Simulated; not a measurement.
**(PbTiO3)4/(NaNbO3)4 cubic perovskite (001) superlattice on SrTiO3 (PbTiO3 and NaNbO3 held in this type, which need not be the stable form; untilted, as the cell's symmetry holds it, where a distortion can lie lower; ending in P4mm with a mean c/a of 1.09, so no longer cubic)**

A (001) superlattice of 4 unit cells of PbTiO3 and 4 of NaNbO3 (both in the cubic perovskite type), in-plane lattice that of SrTiO3; the cell holds Pb4O24Ti4Na4Nb4 (PbTiO3 and NaNbO3 held in this type, which need not be the stable form; untilted, as the cell's symmetry holds it, where a distortion can lie lower; ending in P4mm with a mean c/a of 1.09, so no longer cubic).

Method: PBE (plane waves to 420 eV, PAW). Scalar-relativistic, without spin–orbit coupling; the runs are not spin-polarised; with elements this heavy it can move edges by tenths of an eV. Its k-point mesh 9×9×1, Fermi–Dirac width 0.05 eV.

- period: 34.47 Å
- in-plane lattice vector: 3.936 Å
- strain of non-polar bulk PbTiO3 held on this lattice, in plane and along the normal: -0.76 %, then +0.65 %
- strain of non-polar bulk NaNbO3 held on this lattice, in plane and along the normal: -1.00 %, then +0.36 %
- band offsets: not given, since the middle of a layer isn't like its bulk (both layers have turned polar, with the cations shifted against the oxygens along the normal, and are stretched far beyond the non-polar bulk cells)

```xyz
40
Lattice="3.9365 0.0000 0.0000 0.0000 3.9365 0.0000 0.0000 0.0000 34.4676" Properties=species:S:1:pos:R:3 pbc="T T T"
Pb     0.0000     0.0000     0.1788
O      1.9682     1.9682    -0.5868
Ti     1.9682     1.9682     2.1576
O      1.9682     0.0000     1.7245
O      0.0000     1.9682     1.7245
Pb     0.0000     0.0000     4.6473
O      1.9682     1.9682     3.8993
Ti     1.9682     1.9682     6.6283
O      1.9682     0.0000     6.1947
O      0.0000     1.9682     6.1947
Pb     0.0000     0.0000     9.1178
O      1.9682     1.9682     8.3699
Ti     1.9682     1.9682    11.0990
O      1.9682     0.0000    10.6653
O      0.0000     1.9682    10.6653
Pb     0.0000     0.0000    13.5862
O      1.9682     1.9682    12.8405
Ti     1.9682     1.9682    15.5639
O      1.9682     0.0000    15.1371
O      0.0000     1.9682    15.1371
Na     0.0000     0.0000    17.7252
O      1.9682     1.9682    17.2899
Nb     1.9682     1.9682    19.6040
O      1.9682     0.0000    19.3323
O      0.0000     1.9682    19.3323
Na     0.0000     0.0000    21.8680
O      1.9682     1.9682    21.4336
Nb     1.9682     1.9682    23.7458
O      1.9682     0.0000    23.4728
O      0.0000     1.9682    23.4728
Na     0.0000     0.0000    26.0114
O      1.9682     1.9682    25.5757
Nb     1.9682     1.9682    27.8879
O      1.9682     0.0000    27.6150
O      0.0000     1.9682    27.6150
Na     0.0000     0.0000    30.1548
O      1.9682     1.9682    29.7179
Nb     1.9682     1.9682    32.0324
O      1.9682     0.0000    31.7523
O      0.0000     1.9682    31.7523
```
